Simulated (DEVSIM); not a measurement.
Structure: Au/ZrO2/p-Si capacitor, at 300 K.

| layer (left to right) | material | thickness (nm) | Na (cm⁻³) |
|---|---|---|---|
| 1 | ZrO2 | 20.0 | - |
| 2 | Si | 2000 | 7.9e16 |

Metal gate on the left, work function 5.1 eV. Fixed charge at the semiconductor interface -1.1e10 cm⁻² (in units of +e); no interface traps.

This is a model device: material constants are rounded textbook-type values typed into the input, and sizes, dopings and lifetimes were drawn at random. Values at 300 K.

```tsv
parameter	ZrO2	Si
gap (eV)	5.7	1.124
affinity (eV)	2.6	4.05
permittivity	25	11.7
Nc (cm⁻³)	-	2.86e19
Nv (cm⁻³)	-	3.1e19
```

Simulated with DEVSIM: 1D Poisson equation in equilibrium, Boltzmann statistics, complete ionisation; no quantum confinement or tunnelling. Metal contacts follow the ideal Schottky-Mott rule: no Fermi-level pinning, no interface dipoles.

The interface trap density was swept, all else fixed.

| interface trap density (cm^-2 eV^-1) | threshold voltage (band bending 2φF) (V) | flat-band voltage (V) | minimum of the low-frequency capacitance (μF/cm²) |
|---|---|---|---|
| 0 | 1.03 | 0.08 | 0.0915 |
| 1e10 | 1.03 | 0.08 | 0.0928 |
| 1e11 | 1.04 | 0.08 | 0.105 |
| 3e11 | 1.05 | 0.06 | 0.131 |
| 1e12 | 1.09 | 0.02 | 0.212 |
| 2e12 | ___ | -0.04 | ___ |

Complete the blanks.


- 2e12, threshold voltage (band bending 2φF) (V): 1.15
- 2e12, minimum of the low-frequency capacitance (μF/cm²): 0.304
